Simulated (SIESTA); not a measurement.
SIESTA run on Ga (Cm, 4 atoms in the cell): self-consistent single point.

Method of the run: GGA PBEsol, numerical atomic orbitals TZP, PseudoDojo PBEsol standard norm-conserving potentials (rewritten from UPF to PSML) (SIESTA).

```xyz
4
Lattice="2.2487 -3.8108 0.0000 2.2487 3.8108 0.0000 0.0000 0.0000 4.5073" Properties=species:S:1:pos:R:3 pbc="T T T"
Ga     2.2487     2.6302     4.1923
Ga     2.2487     1.1806     1.8886
Ga     2.2487    -1.1806     2.6188
Ga     2.2487    -2.6302     0.3651
```

Reference input (self-consistent single point, DFT, GGA PBEsol, numerical atomic orbitals TZP, PseudoDojo PBEsol standard norm-conserving potentials (rewritten from UPF to PSML)): XC.functional = GGA; XC.authors = PBEsol; potentials = PseudoDojo PBEsol standard; PAO.BasisSize = TZP; PAO.EnergyShift = 0.01 Ry; MeshCutoff = 400 Ry; kgrid.MonkhorstPack = 3 3 3; OccupationFunction = MP; OccupationMPOrder = 0; ElectronicTemperature = 1160.45 K; MaxSCFIterations = 150; SCF.Mixer.Method = Pulay. This run's input differs from it in these lines:

```diff
@@ -27,2 +27,3 @@
 PAO.EnergyShift              0.01 Ry
+PAO.SplitNorm                0.2
 MeshCutoff                   400 Ry
```

Output (repeated stretches shortened):

```
        iscf     Eharris(eV)        E_KS(eV)     FreeEng(eV)     dDmax    Ef(eV) dHmax(eV)
   scf:    1    -8301.727393    -8306.690640    -8306.691181  1.018954 -3.893427  3.453475
   scf:    2    -8307.334844    -8307.024351    -8307.026456  0.217213 -4.034975  2.211595
   scf:    3    -8307.394570    -8307.238574    -8307.245463  0.298311 -4.269158  0.145229
   scf:    4    -8307.242874    -8307.241350    -8307.247480  0.032553 -4.285451  0.062338
   scf:    5    -8307.241529    -8307.241478    -8307.247686  0.008848 -4.276665  0.012819
   scf:    6    -8307.241500    -8307.241491    -8307.247711  0.003794 -4.274484  0.005249
   scf:    7    -8307.241452    -8307.241472    -8307.247714  0.000495 -4.273020  0.000488
   scf:    8    -8307.241469    -8307.241470    -8307.247714  0.000054 -4.272979  0.000077
SCF Convergence by DM+H criterion
max |DM_out - DM_in|         :     0.0000537837
max |H_out - H_in|      (eV) :     0.0000771384
SCF cycle converged after 8 iterations

Using DM_out to compute the final energy and forces

siesta: E_KS(eV) =            -8307.2415

siesta: E_KS - E_eggbox =     -8307.2415

siesta: Atomic forces (eV/Ang):
     1    0.000000   -0.186654   -0.133957
     2    0.000000    0.118752    0.077046
     3   -0.000000   -0.131969    0.000846
     4   -0.000000    0.200848    0.053257
   Tot   -0.000000    0.000977   -0.002807
   Max    0.200848
   Res    0.105442    sqrt( Sum f_i^2 / 3N )
   Max    0.200848    constrained

Stress tensor Voigt[x,y,z,yz,xz,xy] (kbar):       11.01      -17.24       38.10        1.09        0.00       -0.00
(Free)E + p*V (eV/cell)    -8307.7598
   [... lines left out ...]
siesta: FreeEng =     -8307.247714
   [... lines left out ...]
siesta:     0.006871   -0.000000    0.000000
siesta:    -0.000000   -0.010762    0.000681
siesta:     0.000000    0.000681    0.023778

siesta: Cell volume =         77.251097 Ang**3

siesta: Pressure (static):
siesta:                Solid            Molecule  Units
siesta:          -0.00007220         -0.00001998  Ry/Bohr**3
siesta:          -0.00662913         -0.00183404  eV/Ang**3
siesta:         -10.62103243         -2.93846204  kBar
```

The run converged in 8 iterations. Against the reference run the free energy falls by 2.5 meV/atom, the pressure goes from -0.35 to -1.06 GPa, the largest force moves little (0.233 to 0.230 eV/Å) and the gap on the mesh hardly changes (0.127 to 0.124 eV). That gap is an artefact of the coarse 3 × 3 × 3 mesh: this is α-Ga, a metal.

The starting cell has typed, rounded lattice constants, without a prior relaxation at this level. Its lattice was rescaled by up to half a per cent. One atom was moved a little off its site on purpose. Values carry the incompleteness of an atom-centred basis.

Cost on one core of a shared machine: roughly 50 s.
